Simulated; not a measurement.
## Step by step: formation energy of the neutral H_i in TiN (rock salt, Fm-3m)

Consider the formation energy of the neutral H_i in TiN (rock salt, Fm-3m). Reaction: 27 TiN (rock salt) + 1/2 H2 (gas) → cell A.

A: a supercell of 54 sites of TiN (rock salt, Fm-3m) with H off the lattice sites (4 Ti at 1.83 Å and 4 N at 1.95 Å); partly filled levels (a metallic host or states in the gap) with PBE; spin state with PBE: run without spin.

Setting: static, neutral cells (PAW) whose structures rest at the PBE level. The program runs with its PAW set soft_1. Other levels take these structures. The lattices are those relaxed with PBE, so at other levels the solids can be strained. Larger cells are relaxed from a start prepared with the learned potential CHGNet, on a coarser mesh till forces fall under 0.03 eV/Å, which some starts already meet. A dispersion term (D3(BJ), or D4 for r2SCAN) was computed beside these levels and is taken off wherever the name lacks it. Space groups of crystals are read within 0.01 Å. Mesh and cell size may move defect energies by 0.1 eV or more. The value holds for the reservoirs listed; other chemical potentials shift it. Cell A has symmetry F-43m within 0.02 Å and got no random move, so less symmetric positions, which may lie lower, weren't tried.

Total energies of the cells in eV, at zero smearing width. They compare only within one column; the weights balance every element.

```
cell             atoms  weight        r2SCAN
---------------  -----  ------  ------------
A: TiN:H_i          55      +1  -78126.87351
TiN (rock salt)     54      −1  -78113.32670
H2 (gas)             2    −1/2     -31.88931
```

r2SCAN: (-78126.87351) − (-78113.32670) − 1/2 × (-31.88931) = 2.398 eV.
